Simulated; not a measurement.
TiO2: pressure series

Take TiO$_{2}$ in the anatase structure (space group I4_1/amd, No. 141) as the base.

```xyz
6
Lattice="-1.8849 1.8849 4.7759 1.8849 -1.8849 4.7759 1.8849 1.8849 -4.7759" Properties=species:S:1:pos:R:3 pbc="T T T"
Ti     0.0000     0.0000     4.7759
Ti     1.8849     0.0000     2.3879
O      0.0000     0.0000     2.7936
O      1.8849     0.0000     0.4057
O      1.8849     0.0000     4.3702
O      0.0000     0.0000     6.7581
```

Cell and atoms are relaxed at each pressure.

Method: PBEsol, PAW, 420 eV (without spin-orbit coupling).

```csv
pressure (GPa),volume per atom (Å³/atom)
0,11.312
1.8,11.202
4.2,11.059
9,10.788
18,?
30,9.791
```

Problem. Fit the third-order Birch–Murnaghan form P(V) = (3B₀/2)[(V₀/V)^(7/3) − (V₀/V)^(5/3)]·[1 + (3/4)(B₀′ − 4)((V₀/V)^(2/3) − 1)] (squares taken in P) to the rows shown and predict the withheld row.

Solution. Least squares on the printed values gives V₀ = 11.313 Å³/atom, B₀ = 180 GPa, B₀′ = 2.2; this predicts 10.329 Å³/atom, and the run gives 10.325 Å³/atom, 0.004 lower.

Load acts through the strain it causes; cell and atoms are relaxed under it. No phonon test of stability was made. No other phases were tried under pressure. The final runs are not spin-polarised.
